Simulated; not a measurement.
Functionals compared on the (10-10) surface of W2C in its 1x1 cell (cut with top plane C + 2 W, bottom plane C + 2 W), outermost plane spacing 1.51 Å in the ideal cut (one of several cuts of this face), in the program (plane waves, PAW). The structure was relaxed with PBE; the other rows are single points on it, each with its references at the same level. Cutoff 420 eV.

Set-up: 27 atoms, C9W18, 12.1 Å thick at the start; mesh 8x7x1; 0.1 eV smearing; dipole correction on; all atoms relaxed; symmetry of the start imposed; no spin, no spin-orbit, no U. These notes are the PBE run's.

| functional | surface energy (J/m²) | work function of the top face (eV) | rough cost of the single point |
|---|---|---|---|
| PBE | 3.19 | 4.67 | – |
| LDA | [?] | [?] | around 4 core-minutes (rough) |
| PBEsol | 3.56 | 4.76 | about 4 core-minutes (a rough figure) |
| RPBE | 2.96 | 4.53 | around 4 core-minutes (rough) |

Q: What belongs in the gaps?

A: 
- LDA, surface energy (J/m²): 3.70
- LDA, work function of the top face (eV): 4.96

The program is a first-principles code.
